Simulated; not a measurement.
## What Se → S does to Ga2Se3

Consider Ga2Se3 (space group Cc, No. 9; a = 6.6495 Å, b = 11.6492 Å, c = 6.6374 Å, α = γ = 90.00°, β = 108.84°).

It is then changed as follows: full substitution Se → S, then cell and atoms are relaxed.

Method: PBEsol/PAW, no spin-orbit coupling. Settings: 6×6×6 k-points, 0.05 eV Fermi–Dirac smearing.

The volume per atom shrinks by 3.14 Å³ to 21.19 Å³ and the space group is still Cc (No. 9). The shortest interatomic distance decreases by 13.6 pm, from 234.3 pm to 220.7 pm and the band gap grows by 0.82 eV (1.08 eV → 1.90 eV). The gap character is still direct at Γ and the valence-band top at Γ (three highest levels, from the VBM) changes from 0.00, -0.21, -0.53 eV to 0.00, -0.22, -0.52 eV.

Cost of the whole job for the changed cell (relaxation, final SCF and bands): very roughly 7 core-minutes.

Gaps are read on the SCF mesh and a high-symmetry path. No phonon test of stability was made.
